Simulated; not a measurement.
For SnS (model structure, started from the WC type, P-6m2, No. 187, 2 atoms in the cell), PBE (plane waves, PAW) gives:

lattice parameter a: 3.913 Å
c axis length: 3.764 Å
formation enthalpy: -0.301 eV/atom

Problem. What does PBE-D3(BJ) (PAW) give for the same quantities?

Solution. 
- lattice constant a: 3.809 Å (shrinks by 2.7 %)
- lattice parameter c: 3.764 Å (is nearly the same)
- formation enthalpy: -0.348 eV/atom (moves by -0.047 eV/atom)

Changes are worked out from the printed values.

Unless a cell is named, each level is at its own relaxed cell (PBE 24.95, PBE-D3(BJ) 23.65 Å³/atom).

Levels without +SOC leave out spin–orbit coupling, which shifts energies and cells of such heavy elements.

Caveats: a distance lies near a switch of the dispersion term, which can move the cell (PBE-D3(BJ)). The program's density-functional and Hartree–Fock values are scalar-relativistic unless marked +SOC, with PAW data made under PBE.

A model structure was made by putting elements into a prototype or built by hand; it is no filed structure, need not be a known phase, and can be a saddle point held by its symmetry.
